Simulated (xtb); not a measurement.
xtb 6.7.1, GFN2-xTB: Nb(NH)(Cl)(NEt2)2 (CC[N](CC)[Nb](=[NH])([Cl])[N](CC)CC), 34 atoms. The geometry is a generated start, not checked to be a minimum at this level.

```
Property                                                                                                        Value
------------------------  -------------------------------------------------------------------------------------------
method                                                                                                       GFN2-xTB
--acc                                                                                                     1 (default)
--etemp (K)                                                                                             300 (default)
detailed input (--input)  none: ANC optimiser, Lindh (1995) Hessian, microcycle=20, maxdispl=1.0, hlow=0.01 (default)
basis functions                                                                                                    85
valence electrons                                                                                                  80
```

Charge 0 and multiplicity 1 are set for this test and not shown to be the ground state.

The structure is relaxed from this start with --opt LEVEL for the levels crude, sloppy, loose, lax, normal, tight, vtight, extreme, once each. Up to the end of the extreme run atoms move by at most 1.0 Å along an axis.

**Question.** Which level is enough to come within 5 meV of the tightest end point?

**Answer.** normal: 43 cycles against 68, ending 1.2 meV above.

| level | cycles | energy above the extreme run (meV) | gradient norm (eV/Å) |
|---|---|---|---|
| crude | 1 | 40 | 0.072 |
| sloppy | 1 | 40 | 0.072 |
| loose | 1 | 40 | 0.072 |
| lax | 1 | 40 | 0.072 |
| normal | 43 | 1.2 | 0.049 |
| tight | 61 | 0.079 | 0.0032 |
| vtight | 68 | under 0.01 | 0.0022 |
| extreme | 68 | — | 0.0022 |
